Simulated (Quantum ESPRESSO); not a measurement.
Input and output of a self-consistent single point for LaMg2 (P1, 6 atoms in the cell) (Quantum ESPRESSO).

Method: LDA (PZ), GBRV 1.5 ultrasoft (LDA) pseudopotentials (plane waves; Quantum ESPRESSO).

```xyz
6
Lattice="5.1755 -2.9045 0.0000 5.1755 2.9045 0.0000 -3.1470 0.0000 5.6417" Properties=species:S:1:pos:R:3 pbc="T T T"
La     4.4088    -2.3744     1.4077
La     2.8370     2.3930     4.2661
Mg     1.0354    -0.5175     4.2337
Mg     6.0841     0.5234     1.4352
Mg     4.5460    -0.5430     4.2007
Mg     2.7007     0.5184     1.3818
```

Reference input (self-consistent single point, DFT, LDA (PZ), plane waves, GBRV 1.5 ultrasoft (LDA) pseudopotentials): ecutwfc = 40 Ry; ecutrho = 200 Ry; occupations = smearing; smearing = gauss; degauss = 0.0073499 Ry; potentials = {La: la_lda_v1.uspp.F.UPF, Mg: mg_lda_v1.4.uspp.F.UPF}; K_POINTS = automatic 4 4 3 1 1 1; conv_thr = 1e-10 Ry; mixing_beta = 0.5. This run's input differs from it in these lines:

```diff
@@ -21,2 +21,3 @@
   mixing_beta = 0.5,
+  tqr = .true.,
 /
```

Log, with long lists cut:

```
     Self-consistent Calculation

     iteration #  1     ecut=    40.00 Ry     beta= 0.50

     negative rho (up, down):  1.271E-01 0.000E+00

     total energy              =    -704.35133224 Ry
     estimated scf accuracy    <       0.83970807 Ry

     iteration #  2     ecut=    40.00 Ry     beta= 0.50

     negative rho (up, down):  1.312E-01 0.000E+00

     total energy              =    -704.61653074 Ry
     estimated scf accuracy    <       0.44835677 Ry

     iteration #  3     ecut=    40.00 Ry     beta= 0.50

     negative rho (up, down):  1.334E-01 0.000E+00

     total energy              =    -704.65889459 Ry
     estimated scf accuracy    <       0.02847305 Ry

   [... 11 blocks of this kind left out ...]

     iteration # 15     ecut=    40.00 Ry     beta= 0.50

     negative rho (up, down):  1.242E-01 0.000E+00

     total energy              =    -704.67174814 Ry
     estimated scf accuracy    <          1.0E-10 Ry

     iteration # 16     ecut=    40.00 Ry     beta= 0.50

     negative rho (up, down):  1.242E-01 0.000E+00
     End of self-consistent calculation

     the Fermi energy is     7.5169 ev

!    total energy              =    -704.67174814 Ry
     estimated scf accuracy    <          6.3E-11 Ry
     smearing contrib. (-TS)   =      -0.00217076 Ry
     internal energy E=F+TS    =    -704.66957738 Ry

     convergence has been achieved in  16 iterations

     negative rho (up, down):  1.242E-01 0.000E+00

     Forces acting on atoms (cartesian axes, Ry/au):

     atom    1 type  1   force =    -0.00215939    0.00236748   -0.00273864
     atom    2 type  1   force =    -0.00604038   -0.00730340   -0.00339961
     atom    3 type  2   force =     0.00390865    0.00232035   -0.00089687
     atom    4 type  2   force =     0.00646770   -0.00242525    0.00022957
     atom    5 type  2   force =     0.00192785    0.00659057    0.00348894
   [... lines left out ...]
     Total force =     0.016672     Total SCF correction =     0.000009
   [... lines left out ...]

     negative rho (up, down):  1.242E-01 0.000E+00
          total   stress  (Ry/bohr**3)                   (kbar)     P=      -52.04
  -0.00038763   0.00000156   0.00003926          -57.02        0.23        5.78
   0.00000156  -0.00033603   0.00000015            0.23      -49.43        0.02
   0.00003926   0.00000015  -0.00033763            5.78        0.02      -49.67

   JOB DONE.
```

The run converged in 16 iterations. Against the reference run the free energy is nearly the same (within 1 meV/atom), the pressure goes from -2.27 to -5.20 GPa and the largest force stays at 0.259 eV/Å. The shift in pressure is a numerical artefact of treating the augmentation charges in real space (tqr), not a property of the crystal: the run warned that the integrated real-space q is too different from its target.

The starting cell comes from a database of computed structures (which also holds hypothetical and non-ambient phases and stackings), without a prior relaxation at this level. Its atoms were displaced at random from the sites of space group no. 15. The reference run's pressure of -2.27 GPa, not this run's, is the one to judge the cell's volume by.

Cost on one core of a shared machine: roughly 3 min.
